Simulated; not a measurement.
Input and output of a zone-centre phonon calculation for HfGeTe (P4/nmm, 6 atoms in the cell).

Method: LDA (PW92), default PAW files made with PBE (plane waves).

```
HfGeTe
1.0
    3.74425     0.00000     0.00000
    0.00000     3.74425     0.00000
    0.00000     0.00000    10.17541
Hf Ge Te
2 2 2
Cartesian
  0.00000   1.87212   8.05476
  1.87212   0.00000   2.12066
  0.00000   0.00000   0.00000
  1.87212   1.87212   0.00000
  1.87212   0.00000   6.71781
  0.00000   1.87212   3.45761
```

Reference input (self-consistent single point, DFT, LDA (PW92), plane waves, default PAW files made with PBE): basis.ecutwfc = 420 eV; kpoints.mp_grid.grid = 8 8 3; hamiltonian.xc = lda; hamiltonian.pseudopotentials = {kind: paw} (the program's default PAW files); scf.occupations.method = gaussian; scf.occupations.width = 0.1 eV. This run's input differs from it in these lines:

```diff
@@ -26,6 +26,6 @@
     width: 0.1 eV
-output:
-  forces: true
-  eigenvalues: true
-  stress: true
+  convergence:
+    dr2_threshold: 1.0e-03 eV
+phonons:
+  method: dfpt
```

Output, abridged:

```
SCF iter   1: F=—  HF=-53043.797314 eV  |F-HF|=—  |Δ(HF+E_count)|=         —  Δρ=5.45e-3  dr2=2.19e-2  ethr=1.77e-3  ⟨swp⟩=5.8  Hψ=11475  notcnv=0  defer=2
all-band conjugate gradients solve this SCF's bands
preconditioner: auto → LDOS
SCF iter   2: F=—  HF=-53043.794898 eV  |F-HF|=—  |Δ(HF+E_count)|=   2.42e-3  Δρ=1.48e-3  dr2=2.62e-3  ethr=1.96e-5  ⟨swp⟩=2.1  Hψ=6672  notcnv=0  defer=6
SCF iter   3: F=—  HF=-53043.793341 eV  |F-HF|=—  |Δ(HF+E_count)|=   1.56e-3  Δρ=8.92e-4  dr2=1.51e-3  ethr=2.34e-6  ⟨swp⟩=2.0  Hψ=5999  notcnv=0  defer=6
SCF iter   4: F=—  HF=-53043.792353 eV  |F-HF|=—  |Δ(HF+E_count)|=   9.88e-4  Δρ=3.16e-4  dr2=1.68e-4  ethr=1.35e-6  ⟨swp⟩=2.0  Hψ=5997  notcnv=0  defer=6
SCF iter   5: F=—  HF=-53043.792244 eV  |F-HF|=—  |Δ(HF+E_count)|=   1.09e-4  Δρ=7.21e-5  dr2=7.86e-6  ethr=1.50e-7  ⟨swp⟩=2.0  Hψ=5097  notcnv=0  defer=6
SCF iter   6: F=-53043.792238 eV  HF=-53043.792238 eV  |F-HF|=2.23e-7  |Δ(HF+E_count)|=   6.07e-6  Δρ=1.92e-5  dr2=4.58e-7  ethr=7.02e-9  ⟨swp⟩=13.7  Hψ=30933  notcnv=0
SCF 1 converged in 6 iterations: F = -53043.792238 eV  dr2 = 4.58e-7
DFPT response loops at Γ: preconditioner auto → Kerker (q_TF=auto, 2.620 Å⁻¹) (partly filled bands, converged f_vac=0.056) …
Free energy (F): -53043.792238 eV
Internal energy: -53043.783370 eV  (E = F + TS)
E sigma→0 (E₀):  -53043.787804 eV
Entropy (-TS):   -0.008868 eV (-1.478 meV/atom)
Fermi energy:    13.157043 eV
--- Phonons (Γ-DFPT): 6 representative perturbations + reference, on 50 of 192 k-points (Σ response iterations 19) ---
  k mesh reduced under 4 symmetry operations, with k and −k counted as one. Each operation leaves every solved displacement unchanged or reverses it
  ASR residual: 1.012e-2 → 0.000e0 eV/Å²; symmetrization residual: 1.107e-6 eV/Å²
  ASR residual per site (eV/Å²): 6.57e-3 6.57e-3 8.92e-3 8.92e-3 1.01e-2 1.01e-2
  Γ frequencies (cm⁻¹): 0.00 0.00 0.00 55.75 55.75 85.87 100.87 100.87 122.79 134.21 134.21 136.13 136.13 161.82 173.82 183.30 183.30 207.76
  non-analytic LO–TO correction: not included (Born effective charges unavailable; polar crystals: no LO–TO splitting at Γ)
```

The run converged in 6 iterations. 

Summary of the result:
| Item | Result |
|---|---|
| Free energy E − TS (on the zero of these files) | -53043.7922 eV |
| Fermi level (on the code's own zero) | 13.16 eV |
| Zone-centre frequencies (cm⁻¹; negative means imaginary) | 0, 0, 0, 56, 56, 86, 101, 101, 123, 134, 134, 136, 136, 162, 174, 183, 183, 208 |

The starting cell comes from a database of computed structures (which also holds hypothetical and non-ambient phases and stackings), without a prior relaxation at this level. Its lattice was rescaled by up to half a per cent. Spin-orbit coupling is off.

Cost on one core of a shared machine: roughly 5 min.

Keys are those of the program.
